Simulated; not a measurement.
Start of a relaxation of (Ga,Zn)(As,Se) alloy cell Ga3ZnAs3Se (zinc blende start), prepared with a machine-learned potential:

```
CELL_PARAMETERS angstrom
     -5.75636     5.75486     5.75590
      5.75497    -5.75746     5.75711
      5.75607     5.75717    -5.75850
ATOMIC_POSITIONS crystal
  Ga 0.99711 0.24260 0.73782
  Zn 0.99958 0.50460 0.50040
  Ga 0.00135 0.74653 0.24518
  Ga 0.25724 0.99383 0.74933
  Zn 0.99719 0.99796 0.00961
  Ga 0.25616 0.25586 0.50579
  Ga 0.24949 0.49929 0.26195
  Zn 0.49918 0.75014 0.75448
  Ga 0.23593 0.75298 0.98734
  Ga 0.49195 0.99024 0.49957
  Ga 0.50408 0.26998 0.25746
  Zn 0.74727 0.51127 0.74959
  Ga 0.51109 0.49856 0.99362
  Ga 0.73932 0.73480 0.48770
  Ga 0.76352 0.00166 0.24714
  Ga 0.75256 0.24664 0.01304
  Se 0.24646 0.49708 0.99904
  As 0.24984 0.74682 0.74893
  As 0.24879 0.00206 0.49973
  As 0.49699 0.24857 0.99897
  As 0.24765 0.24749 0.24616
  As 0.49991 0.50154 0.74889
  As 0.50303 0.75078 0.50342
  As 0.74840 0.99776 0.99588
  Se 0.50062 0.99986 0.25172
  Se 0.75272 0.25006 0.75010
  As 0.75420 0.50009 0.50412
  As 0.99819 0.74915 0.99917
  As 0.74963 0.75182 0.25139
  Se 0.00100 0.00473 0.75332
  As 0.99970 0.25445 0.49905
  As 0.99986 0.50082 0.25008
```

Level of theory: PBE (plane waves to 420 eV, PAW). No spin–orbit coupling. Its k-point mesh 3×3×3, Fermi–Dirac width 0.01 eV.

Held fixed: nothing of the cell; free forces relaxed under 0.03 eV/Å.

### Question
What does it relax into, and how much energy is released?

### Answer
The energy falls by 0.071 eV, and the end has space group P1.

```
CELL_PARAMETERS angstrom
     -5.76952     5.75907     5.77027
      5.77586    -5.75605     5.77359
      5.76910     5.75563    -5.76725
ATOMIC_POSITIONS crystal
  Ga 0.99642 0.23998 0.73457
  Zn 0.99905 0.50472 0.50054
  Ga 0.00290 0.74714 0.24541
  Ga 0.25917 0.99587 0.75098
  Zn 0.99929 0.99985 0.01210
  Ga 0.25484 0.25584 0.50564
  Ga 0.25065 0.50060 0.26158
  Zn 0.49812 0.75093 0.75523
  Ga 0.23423 0.75411 0.98726
  Ga 0.49184 0.98825 0.49862
  Ga 0.50365 0.27269 0.25977
  Zn 0.74631 0.50848 0.74998
  Ga 0.50929 0.49867 0.99256
  Ga 0.73683 0.73338 0.48485
  Ga 0.76365 0.00254 0.24767
  Ga 0.75549 0.24865 0.01555
  Se 0.24793 0.49760 0.99806
  As 0.24852 0.74682 0.74655
  As 0.24847 0.00121 0.49945
  As 0.49961 0.25056 0.00148
  As 0.24703 0.24849 0.24962
  As 0.49943 0.50271 0.74837
  As 0.50208 0.74977 0.50441
  As 0.74808 0.99624 0.99553
  Se 0.50265 0.00443 0.25224
  Se 0.75042 0.24554 0.74990
  As 0.75622 0.50194 0.50639
  As 0.99449 0.74871 0.99860
  As 0.75131 0.74992 0.24767
  Se 0.99885 0.99627 0.74871
  As 0.00112 0.25534 0.49757
  As 0.00208 0.50275 0.25314
```
